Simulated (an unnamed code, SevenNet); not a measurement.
## α-phase Li3N: properties by level of theory

Reference values: lattice parameter c 3.866 Å (measured, temperature not stated, no zero-point or thermal correction; as tabulated in "Time-of-flight neutron diffraction study of Li3N at high temperature  Sample …).

| level (code) | equilibrium lattice constant a (Å) | c axis length (Å) |
|---|---|---|
| SevenNet-0 | 3.649 | 3.890 |
| SevenNet-l3i5 | 3.652 | 3.889 |
| r²SCAN-D4 (unnamed code) | 3.601 | 3.845 |

Machine-learned potentials (SevenNet-0, SevenNet-l3i5) are trained on DFT data: a solid inside that data is no test of them.

The unnamed code's density-functional and Hartree–Fock values are scalar-relativistic unless marked +SOC, with PAW data made under PBE.

Computed values are for the static lattice.

The unnamed code is a quantum-chemistry and plane-wave program.
